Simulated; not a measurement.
For CsCl-type LiCl (model structure), PBE-D4 (plane waves, PAW) gives:

| Property | Value |
|---|---|
| equilibrium lattice constant a | 3.247 Å |
| formation enthalpy | -1.666 eV/atom |

### Question
What does HSE06 (PAW) give for the same quantities?

### Answer

- lattice constant a: 3.265 Å (grows by 0.6 %)
- formation enthalpy: -1.645 eV/atom (moves by +0.021 eV/atom)

Changes are worked out from the printed values.

Unless a cell is named, each level is at its own relaxed cell (PBE-D4 17.12, HSE06 17.40 Å³/atom).

Caveats: hybrids on metals are sensitive to the k mesh and can open a false gap (HSE06). The program's density-functional and Hartree–Fock values are scalar-relativistic unless marked +SOC, with PAW data made under PBE.

A model structure was made by putting elements into a prototype or built by hand; it is no filed structure, need not be a known phase, and can be a saddle point held by its symmetry.
